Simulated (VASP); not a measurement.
Be2C: stress against strain

Be2C (antifluorite, Fm-3m, 6.761 Å³/atom and stress up to 0.18 GPa in the relaxed cell, cube axes along x, y and z) under a strain ε along a cube axis (axis z), the other axes held. PBE in VASP (plane waves, PAW), 600 eV, 12×12×12 Γ-centred mesh, Gaussian smearing 0.05 eV; ions are relaxed, or left where forces stay under 0.02 eV/Å, within the symmetry of each cell. Stress is positive for a compressed cell.

Here s stands for strain and y for stress zz.

```csv
strain (%),stress zz (GPa)
-3.00,?
-1.50,9.00
-1.00,6.00
-0.50,3.06
0.00,0.18
0.50,-2.66
1.00,-5.43
1.50,-8.15
```

The 7 complete rows are fitted with a straight line, y against s. Means: s 0, y 0.286. About the means, the sum of products is -40.015 and the sum of squares of s is 7.0000; the slope is their ratio. Least squares gives y = 0.286 - 5.7164·s. Residuals (row less fit): 0.139, -0.002, -0.084, -0.106, -0.088, 0.000, 0.139; standard error 0.114 (degrees of freedom: 5). The slope gives the elastic constant C11 = 572 ± 4 GPa (± standard error of the fit, which holds the terms cut off).

Problem. Estimate the missing y (s = -3.00); what did the run itself give?

Solution. y = 0.286 - 5.7164 × (-3.0) = 17.435 GPa. The calculation gives 18.37 GPa, 0.935 GPa above the prediction (3.5 % of the range of y in the table). The row lies outside the fitted rows, so this is an extrapolation. From the scatter of the fitted rows alone, a prediction at this place has a standard error of 0.177 GPa, so the miss is 5.3 times that.

A polynomial of degree 2 through the 12 other runs of the series gives 18.33 there, so most of the miss is curvature that the fit leaves out. Rows are the converged runs of the series near zero and its far end, less any whose ions stayed unrelaxed beside relaxed ones; series whose fitted rows scatter by over a few per cent of the range, as at a crossing or softening among them, aren't shown in this form. Most that stay on the fit to the last digits aren't either.
